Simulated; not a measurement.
Unnamed-code run on CsCdCl₃ (Pm-3m, 5 atoms in the cell): self-consistent single point.

Level of theory: PBE0, default PAW files made with PBE (plane waves; the unnamed code).

```
CELL_PARAMETERS angstrom
      5.32968     0.00000     0.00000
      0.00000     5.32968     0.00000
      0.00000     0.00000     5.32968
ATOMIC_POSITIONS crystal
  Cs 0.00000 0.00000 0.00000
  Cd 0.50000 0.50000 0.50000
  Cl 0.00000 0.50000 0.50000
  Cl 0.50000 0.00000 0.50000
  Cl 0.50000 0.50000 0.00000
```

Reference input (self-consistent single point, DFT, PBE0, plane waves, default PAW files made with PBE): basis.ecutwfc = 420 eV; kpoints.mp_grid.grid = 3 3 3; hamiltonian.xc = pbe0; hamiltonian.pseudopotentials = {kind: paw} (the program's default PAW files); scf.occupations.method = fixed. This run's input differs from it in these lines:

Unnamed-code input:
```diff
@@ -16,3 +16,3 @@
   mp_grid:
-    grid: [3, 3, 3]
+    grid: [4, 4, 4]
 hamiltonian:
```

Output (repeated stretches shortened):

```
   [... inner SCF lines left out ...]
SCF 1 stopped early in 2 iterations: F = -17171.160868 eV  dr2 = 3.48e-5
Functional: x = 0.75 pbe(κ = 0.804, μ = 0.2195149727645171) + 0.25 exact, c = pbe(β = 0.06672455060314922)
Exchange kernel: α = 0.2500, full range, Wigner–Seitz truncation, v(0) = 15576.3236 eV·Å³, q-mesh 4×4×4, nearest image of the exchange supercell L = 21.32 Å, …
SCF 2 stopped early in 6 iterations: F = -17181.141813 eV  dr2 = 3.07e-6
hybrid outer 1: dexx = +1.985e-2 eV, tail = 4.15e-5 eV
Exchange kernel: α = 0.2500, full range, Wigner–Seitz truncation, v(0) = 15576.3236 eV·Å³, q-mesh 4×4×4, nearest image of the exchange supercell L = 21.32 Å, …
SCF 3 converged in 4 iterations: F = -17181.141878 eV  dr2 = 4.00e-9
hybrid outer 2: dexx = +7.307e-7 eV, tail = 4.25e-8 eV, Δε = 3.21e-3 eV (about 1.18e-4 eV left of the loop's levels)
solve of the band table under the exchange operator …
the search or the solves at the SCF's close seem to have found levels that the self-consistency loop had missed (the run counts 1) …
hybrid SCF converged: 2 outer / 10 inner (+2 warm-up), last move |dexx| = 7.31e-7 eV, tail = 4.25e-8 eV
   [... lines left out ...]
Free energy (F): -17181.141878 eV
Fermi energy:    1.798425 eV
   [... lines left out ...]
  atom   1  Cs    -0.00000000     0.00000000    -0.00000000
   [... zero for the other atoms too ...]
--- Stress (GPa, compression-positive) ---
       -0.867532      -0.000000       0.000000
        0.000000      -0.867532       0.000000
       -0.000000       0.000000      -0.867532
  P = ⅓ Tr σ = -0.8675 GPa (-8.675 kbar)
  The stress holds the Pulay correction. Without it, at fixed plane waves, as pw.x and ABINIT print it: P = -0.9080 GPa
```

The run converged, with 12 iterations in all over 3 SCF loops. Against the reference run the free energy hardly moves (within 1 meV/atom), the pressure moves little (-0.86 to -0.87 GPa) and the gap on the mesh goes from 3.994 to 3.743 eV.

The starting cell comes from a database of computed structures (which also holds hypothetical and non-ambient phases and stackings), without a prior relaxation at this level. Its lattice was rescaled by a random factor within 2.5 % of one. The unnamed code's pressure includes its estimate of the finite-basis (Pulay) stress.

Cost on one core of a shared machine: roughly 2 min.
